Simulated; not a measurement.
## Worked energetics: Ru(0001)

Ru(0001), 3 layers, surface cell 8.1 x 8.1 Å, 4x4x1 k points. Computed with PBE-D3(BJ) (plane waves to 420 eV, PAW). The slab states were run without spin polarisation. Saddle heights at 0 K without zero-point terms (NEB or saddle search) between ends relaxed from single starting guesses; cell and mesh not converged. The saddle order is not shown.

Step: the adsorbed fragment of CH4 loses a further H (ending with Ru(9)-H(a2), Ru(12)-H(a2), Ru(15)-H(a4), Ru(18)-H(a2)), starting from the product of an earlier step (CH4 dissociates at its C-H bond, C on Ru and H on Ru (to a Ru site 2.7 Å from the first)).

Total energies of the cell in eV (only differences have meaning):

```csv
state,energy (eV)
start,-159034.408
top of the barrier,-159033.947
end,-159034.530
```

### Question
Work out the barrier, the reaction energy, the back barrier, the rate at 523 K and the temperature at which it reaches one per second, for an assumed prefactor of 1e13 per second.

### Answer
Barrier = -159033.947 - (-159034.408) = 0.46 eV. Reaction energy = -159034.530 - (-159034.408) = -0.12 eV. Back barrier = -159033.947 - (-159034.530) = 0.58 eV.
With an assumed prefactor of 1e13 per second, the rate at 523 K (kT = 0.0451 eV) is 1e13 x exp(-0.46 / 0.0451) = about 10^8.6 per second, and it reaches one per second at T = 0.46 / (8.617e-5 x ln 1e13) = about 180 K. A hydrogen atom moves in this step, so zero-point energy and tunnelling, left out here, usually make it faster, above all at low temperature.
